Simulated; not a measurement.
## ZnS, carrier doping

Consider ZnS in the zinc blende structure (space group F-43m, No. 216; a = 5.357 Å).

Carriers are added at fixed cell with a uniform background; the Fermi–Dirac width is that of 300 K.

Computed with PBEsol (PAW, no spin-orbit coupling).

Notes on the quantities. Fermi level from band edge: Fermi level relative to the doped band's edge (positive inside the band; to 0.05 eV).

```
change                    gap between the host's bands  Fermi level from band edge
------------------------  ----------------------------  --------------------------
undoped                                        2.09 eV                           –
electrons 7.0×10^20 cm⁻³                       2.07 eV                    +1.00 eV
electrons 1.5×10^21 cm⁻³                       2.06 eV                    +1.20 eV
electrons 5.0×10^21 cm⁻³                       2.01 eV                    +1.50 eV
electrons 7.0×10^21 cm⁻³                       1.98 eV                    +1.60 eV
holes 7.0×10^20 cm⁻³                           2.10 eV                    +0.15 eV
holes 1.5×10^21 cm⁻³                           2.13 eV                    +0.20 eV
holes 5.0×10^21 cm⁻³                           2.22 eV                    +0.45 eV
holes 7.0×10^21 cm⁻³                           2.28 eV                    +0.55 eV
```

Charged cell with a jellium background: band edges are those of the host's band count, energies are not comparable with the neutral cell, and many-body gap narrowing is missing. No phonon test of stability was made.
